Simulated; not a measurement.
# (CdO)n/(ZnS)m (0001) superlattices, wurtzite type

Atoms and period relaxed at a fixed in-plane lattice; gaps on the mesh and listed points. Materials are held in the type named, stable or not.

Level of theory: PBE (plane waves to 420 eV, PAW). No spin–orbit coupling; PBE gaps are too small against experiment.

```
n/m       in-plane lattice  period (Å)  PBE gap (eV)
--------  ----------------  ----------  ------------
(1) 2/10               CdO       38.39          0.00
(2) 4/8                CdO       37.75          0.00
(3) 6/6                CdO       37.09          0.00
(4) 7/13               CdO           …          0.00
(5) 12/8               CdO       60.98          0.00
(6) 6/6                ZnS       35.39          0.00
```

Question: What belongs in the gaps?

Answer: 
- (4) 7/13, period (Å): 62.67
